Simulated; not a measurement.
Model: Si(100) surface of dimers buckled in the p(2x2) pattern, one row of 4 dimers, 5 layers, bottom layer H-capped and fixed; cell 7.7 x 15.3 Å; about 6 Å thick over the host's atoms, 24 atoms held; the lower dihydride is canted and the layers over it are shifted sideways by a few tenths of an Å, alike in all states. Method: PBE-D3(BJ) (plane waves to 420 eV, PAW). Sampling: 2x1x1 k points. Some slab states were started with spin and the others were run without it. Results hold for this slab, coverage and mesh. No zero-point or entropy terms are included. Each state was relaxed from one prepared geometry.

One C2H4 a cell is brought to Si(100) with buckled dimers. Relaxed result near the molecule:

```csv
atom,x (Å),y (Å),z (Å)
Si(3),4.178,4.486,7.878
Si(7),4.656,6.289,6.396
Si(28),9.216,8.285,7.970
Si(30),3.958,8.339,7.438
Si(31),4.202,12.124,7.847
C(a0),5.475,7.873,9.001
C(a1),4.465,8.660,9.535
H(a2),5.488,6.794,9.169
H(a3),6.378,8.317,8.572
H(a4),3.672,8.215,10.134
H(a5),4.543,9.752,9.544
```

What is the adsorption energy against the free C2H4 and the slab before, and how much of it is dispersion?

-0.83 eV (negative: bound); the D3 term gives -0.31 eV of it. Bonds to the surface: Si(30)-C(a0) 2.23 Å, Si(30)-C(a1) 2.18 Å. Both carbons sit on one dimer atom, so this is the π complex, a precursor, and not the more stable di-σ product with one carbon on each atom of the dimer. The other atom of this dimer is Si(28), listed above as a periodic image.
